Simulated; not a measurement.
Related cells compared by their work function (top / bottom face where they differ).

Cell A: a slab of MgB2 (P6/mmm) cut along (0001), 19 atoms, hexagonal cell of 3.08 Å (8.2 Å²), symmetry P6/mmm within 0.02 Å, 20.9 Å thick under 16 Å of vacuum, in-plane vectors held at the crystal's; planes from bottom to top: Mg | B2 | Mg | B2 | Mg | B2 | Mg | B2 | Mg | B2 | Mg | B2 | Mg; all atoms within 0.5 Å of the crystal's sites, in a cell too small to show a reconstruction; spin state with PBE: run without spin, k-point mesh 11×11×1.
```yaml
crystal:
  lattice:
    - [3.07746, 0.00000, 0.00000]
    - [-1.53873, 2.66516, 0.00000]
    - [0.00000, 0.00000, 37.09796]
  atoms:
    - { symbol: Mg, position: [0.00000, 0.00000, 0.21799] }
    - { symbol: B, position: [0.66667, 0.33333, 0.26314] }
    - { symbol: B, position: [0.33333, 0.66667, 0.26314] }
    - { symbol: Mg, position: [0.00000, 0.00000, 0.31066] }
    - { symbol: B, position: [0.66667, 0.33333, 0.35750] }
    - { symbol: B, position: [0.33333, 0.66667, 0.35750] }
    - { symbol: Mg, position: [0.00000, 0.00000, 0.40503] }
    - { symbol: B, position: [0.66667, 0.33333, 0.45261] }
    - { symbol: B, position: [0.33333, 0.66667, 0.45261] }
    - { symbol: Mg, position: [0.00000, 0.00000, 0.50000] }
    - { symbol: B, position: [0.66667, 0.33333, 0.54739] }
    - { symbol: B, position: [0.33333, 0.66667, 0.54739] }
    - { symbol: Mg, position: [0.00000, 0.00000, 0.59497] }
    - { symbol: B, position: [0.66667, 0.33333, 0.64250] }
    - { symbol: B, position: [0.33333, 0.66667, 0.64250] }
    - { symbol: Mg, position: [0.00000, 0.00000, 0.68934] }
    - { symbol: B, position: [0.66667, 0.33333, 0.73686] }
    - { symbol: B, position: [0.33333, 0.66667, 0.73686] }
    - { symbol: Mg, position: [0.00000, 0.00000, 0.78201] }
```

Cell B: a slab of MgB2 (P6/mmm) cut along (0001), 77 atoms, hexagonal cell of 6.15 Å (32.8 Å²), symmetry P3m1 within 0.02 Å, 22.1 Å thick under 16 Å of vacuum, in-plane vectors held at the crystal's; planes from bottom to top: Mg4 | B8 | Mg4 | B8 | Mg4 | B8 | Mg4 | B8 | Mg4 | B8 | Mg4 | B8 | Mg4 | O; added, foreign or displaced atoms, above the top plane: O bound to 3 Mg at 1.95 Å; spin state with PBE: run without spin, k-point mesh 4×4×1.
```yaml
crystal:
  lattice:
    - [6.15493, 0.00000, 0.00000]
    - [-3.07746, 5.33033, 0.00000]
    - [0.00000, 0.00000, 38.09667]
  atoms:
    - { symbol: Mg, position: [0.00006, 0.00012, 0.21036] }
    - { symbol: B, position: [0.33333, 0.16667, 0.25522] }
    - { symbol: B, position: [0.16667, 0.33333, 0.25524] }
    - { symbol: Mg, position: [0.00013, 0.00026, 0.30235] }
    - { symbol: B, position: [0.33333, 0.16667, 0.34783] }
    - { symbol: B, position: [0.16667, 0.33333, 0.34780] }
    - { symbol: Mg, position: [0.99987, 0.99975, 0.39422] }
    - { symbol: B, position: [0.33339, 0.16661, 0.44037] }
    - { symbol: B, position: [0.16667, 0.33333, 0.44040] }
    - { symbol: Mg, position: [0.99982, 0.99963, 0.48666] }
    - { symbol: B, position: [0.33335, 0.16665, 0.53308] }
    - { symbol: B, position: [0.16667, 0.33333, 0.53290] }
    - { symbol: Mg, position: [0.00043, 0.00085, 0.57928] }
    - { symbol: B, position: [0.33315, 0.16685, 0.62582] }
    - { symbol: B, position: [0.16667, 0.33333, 0.62567] }
    - { symbol: Mg, position: [0.00003, 0.00005, 0.67167] }
    - { symbol: B, position: [0.33266, 0.16734, 0.71799] }
    - { symbol: B, position: [0.16667, 0.33333, 0.71621] }
    - { symbol: Mg, position: [0.00880, 0.01760, 0.76512] }
    - { symbol: Mg, position: [0.00006, 0.49994, 0.21036] }
    - { symbol: B, position: [0.33333, 0.66666, 0.25522] }
    - { symbol: B, position: [0.16669, 0.83335, 0.25522] }
    - { symbol: Mg, position: [0.00013, 0.49987, 0.30235] }
    - { symbol: B, position: [0.33333, 0.66666, 0.34783] }
    - { symbol: B, position: [0.16680, 0.83340, 0.34785] }
    - { symbol: Mg, position: [0.99987, 0.50013, 0.39422] }
    - { symbol: B, position: [0.33339, 0.66678, 0.44037] }
    - { symbol: B, position: [0.16656, 0.83328, 0.44037] }
    - { symbol: Mg, position: [0.99982, 0.50018, 0.48666] }
    - { symbol: B, position: [0.33335, 0.66670, 0.53308] }
    - { symbol: B, position: [0.16672, 0.83336, 0.53320] }
    - { symbol: Mg, position: [0.00043, 0.49957, 0.57928] }
    - { symbol: B, position: [0.33315, 0.66630, 0.62582] }
    - { symbol: B, position: [0.16721, 0.83360, 0.62587] }
    - { symbol: Mg, position: [0.00003, 0.49997, 0.67167] }
    - { symbol: B, position: [0.33266, 0.66532, 0.71799] }
    - { symbol: B, position: [0.16497, 0.83248, 0.71956] }
    - { symbol: Mg, position: [0.00880, 0.49120, 0.76512] }
    - { symbol: Mg, position: [0.50000, 0.00000, 0.21034] }
    - { symbol: B, position: [0.83334, 0.16667, 0.25522] }
    - { symbol: B, position: [0.66665, 0.33331, 0.25522] }
    - { symbol: Mg, position: [0.50000, 0.00000, 0.30234] }
    - { symbol: B, position: [0.83334, 0.16667, 0.34783] }
    - { symbol: B, position: [0.66660, 0.33320, 0.34785] }
    - { symbol: Mg, position: [0.50000, 0.00000, 0.39424] }
    - { symbol: B, position: [0.83322, 0.16661, 0.44037] }
    - { symbol: B, position: [0.66672, 0.33344, 0.44037] }
    - { symbol: Mg, position: [0.50000, 0.00000, 0.48667] }
    - { symbol: B, position: [0.83330, 0.16665, 0.53308] }
    - { symbol: B, position: [0.66664, 0.33328, 0.53320] }
    - { symbol: Mg, position: [0.50000, 0.00000, 0.57929] }
    - { symbol: B, position: [0.83370, 0.16685, 0.62582] }
    - { symbol: B, position: [0.66640, 0.33279, 0.62587] }
    - { symbol: Mg, position: [0.50000, 0.00000, 0.67187] }
    - { symbol: B, position: [0.83468, 0.16734, 0.71799] }
    - { symbol: B, position: [0.66752, 0.33503, 0.71956] }
    - { symbol: Mg, position: [0.50000, 0.00000, 0.76120] }
    - { symbol: Mg, position: [0.49988, 0.49994, 0.21036] }
    - { symbol: B, position: [0.83333, 0.66667, 0.25527] }
    - { symbol: B, position: [0.66665, 0.83335, 0.25522] }
    - { symbol: Mg, position: [0.49974, 0.49987, 0.30235] }
    - { symbol: B, position: [0.83333, 0.66667, 0.34786] }
    - { symbol: B, position: [0.66660, 0.83340, 0.34785] }
    - { symbol: Mg, position: [0.50025, 0.50013, 0.39422] }
    - { symbol: B, position: [0.83333, 0.66667, 0.44032] }
    - { symbol: B, position: [0.66672, 0.83328, 0.44037] }
    - { symbol: Mg, position: [0.50037, 0.50018, 0.48666] }
    - { symbol: B, position: [0.83333, 0.66667, 0.53334] }
    - { symbol: B, position: [0.66664, 0.83336, 0.53320] }
    - { symbol: Mg, position: [0.49915, 0.49957, 0.57928] }
    - { symbol: B, position: [0.83333, 0.66667, 0.62584] }
    - { symbol: B, position: [0.66640, 0.83360, 0.62587] }
    - { symbol: Mg, position: [0.49995, 0.49997, 0.67167] }
    - { symbol: B, position: [0.83333, 0.66667, 0.71992] }
    - { symbol: B, position: [0.66752, 0.83248, 0.71956] }
    - { symbol: Mg, position: [0.48240, 0.49120, 0.76512] }
    - { symbol: O, position: [0.16667, 0.33333, 0.79103] }
```

Cell C: a slab of MgB2 (P6/mmm) cut along (0001), 79 atoms, hexagonal cell of 6.15 Å (32.8 Å²), symmetry Cmm2 within 0.02 Å, 23.6 Å thick under 16 Å of vacuum, in-plane vectors held at the crystal's; planes from bottom to top: Mg4 | B8 | Mg4 | B8 | Mg4 | B8 | Mg4 | B8 | Mg4 | B8 | Mg4 | B8 | Mg4 | O | H2; added, foreign or displaced atoms, above the top plane: H2O bound through O to 1 Mg at 2.10 Å, standing upright with both H away from the slab, relaxed within this symmetry, so that it could not tilt (a tilted molecule may lie lower and give another work function); spin state with PBE: run without spin, k-point mesh 4×4×1.
```
CELL_PARAMETERS angstrom
      6.15493     0.00000     0.00000
     -3.07746     5.33033     0.00000
      0.00000     0.00000    39.78449
ATOMIC_POSITIONS crystal
  Mg 0.00000 0.00000 0.20172
  B  0.33332 0.16666 0.24470
  B  0.16666 0.33332 0.24470
  Mg 0.00000 0.00000 0.28977
  B  0.33334 0.16666 0.33335
  B  0.16666 0.33334 0.33335
  Mg 0.00000 0.00000 0.37782
  B  0.33324 0.16663 0.42207
  B  0.16663 0.33324 0.42207
  Mg 0.00000 0.00000 0.46659
  B  0.33330 0.16665 0.51107
  B  0.16665 0.33330 0.51107
  Mg 0.00000 0.00000 0.55529
  B  0.33316 0.16656 0.59965
  B  0.16656 0.33316 0.59965
  Mg 0.00000 0.00000 0.64287
  B  0.33445 0.16732 0.68814
  B  0.16732 0.33445 0.68814
  Mg 0.00000 0.00000 0.72860
  Mg 0.00000 0.50000 0.20173
  B  0.33333 0.66667 0.24468
  B  0.16666 0.83334 0.24470
  Mg 0.00000 0.50000 0.28977
  B  0.33334 0.66666 0.33337
  B  0.16666 0.83334 0.33335
  Mg 0.00000 0.50000 0.37784
  B  0.33333 0.66667 0.42209
  B  0.16662 0.83338 0.42208
  Mg 0.00000 0.50000 0.46659
  B  0.33335 0.66665 0.51104
  B  0.16663 0.83337 0.51107
  Mg 0.00000 0.50000 0.55528
  B  0.33331 0.66669 0.59962
  B  0.16660 0.83340 0.59964
  Mg 0.00000 0.50000 0.64277
  B  0.33341 0.66659 0.68733
  B  0.16721 0.83279 0.68822
  Mg 0.00000 0.50000 0.72966
  Mg 0.50000 0.00000 0.20173
  B  0.83334 0.16666 0.24470
  B  0.66667 0.33333 0.24468
  Mg 0.50000 0.00000 0.28977
  B  0.83334 0.16666 0.33335
  B  0.66666 0.33334 0.33337
  Mg 0.50000 0.00000 0.37784
  B  0.83338 0.16662 0.42208
  B  0.66667 0.33333 0.42209
  Mg 0.50000 0.00000 0.46659
  B  0.83337 0.16663 0.51107
  B  0.66665 0.33335 0.51104
  Mg 0.50000 0.00000 0.55528
  B  0.83340 0.16660 0.59964
  B  0.66669 0.33331 0.59962
  Mg 0.50000 0.00000 0.64277
  B  0.83279 0.16721 0.68822
  B  0.66659 0.33341 0.68733
  Mg 0.50000 0.00000 0.72966
  Mg 0.50000 0.50000 0.20173
  B  0.83334 0.66668 0.24470
  B  0.66668 0.83334 0.24470
  Mg 0.50000 0.50000 0.28977
  B  0.83334 0.66666 0.33335
  B  0.66666 0.83334 0.33335
  Mg 0.50000 0.50000 0.37784
  B  0.83337 0.66676 0.42207
  B  0.66676 0.83337 0.42207
  Mg 0.50000 0.50000 0.46659
  B  0.83335 0.66670 0.51107
  B  0.66670 0.83335 0.51107
  Mg 0.50000 0.50000 0.55528
  B  0.83344 0.66684 0.59965
  B  0.66684 0.83344 0.59965
  Mg 0.50000 0.50000 0.64275
  B  0.83268 0.66555 0.68814
  B  0.66555 0.83268 0.68814
  Mg 0.50000 0.50000 0.72997
  O  0.00000 0.00000 0.78128
  H  0.13055 0.13055 0.79522
  H  0.86945 0.86945 0.79522
```

All numbers come from an electronic-structure code, plane waves with PAW, the program's default PAW set, cutoff 420 eV. The structures are at rest with PBE, within the held lattices. Neutral cells; Fermi-Dirac smearing of at most 0.05 eV in the solids, energies taken to zero width. Larger cells are relaxed from a start prepared with the learned potential CHGNet, on a coarser mesh till forces fall under 0.03 eV/Å, which some starts already meet. The structures are the rest points that the relaxations reached, not proven lowest. Values are for these cell sizes. A dispersion term ran beside these levels; it doesn't touch the electrons. Vacuum level less Fermi level; the slabs are metallic.

**Question.** Predict the work function (top / bottom face where they differ) (eV) of each cell with PBE.

**Answer.** 
```
cell          PBE
----  -----------
A            4.06
B     4.60 / 3.92
C     2.45 / 3.94
```

With PBE the top face's value is lowest for C and highest for B. The bottom faces of B and C are bare Mg planes like those of A; they come out slightly lower than A, but the larger cells also have coarser k-point meshes, so this small difference can't be put down to the adsorbate on the far side.
